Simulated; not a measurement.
## Response to strain in ZnCu2SnS4

Consider ZnCu2SnS4 (space group I-4, No. 82; a = 5.4685 Å, c = 10.9351 Å). Axes: x, y, z lie along a, b, c of the conventional cell.

Strains are applied to the cell and any free atomic positions relax.

Computed with PBE, no spin-orbit coupling, earlier PAW set.

Notes on the quantities. energy relative to the base: free energy F.

| change | energy relative to the base | band gap | volume per atom |
|---|---|---|---|
| base | 0 meV/atom | zero | 20.44 Å³ |
| isotropic strain −5.50 % | +147 meV/atom | 0.53 eV | 17.25 Å³ |
| isotropic strain +0.71 % | +1.9 meV/atom | zero | 20.88 Å³ |
| isotropic strain +4.84 % | +76 meV/atom | zero | 23.55 Å³ |
| tensor shear ε_xz = +0.15 % | 0.0 meV/atom | zero | 20.44 Å³ |

Whether these cells are dynamically stable was not tested. The final runs are not spin-polarised. Gaps under 0.05 eV, about the width of the smearing, are given as zero. The zero or small gap of ZnCu2SnS4 can change with the level of theory.
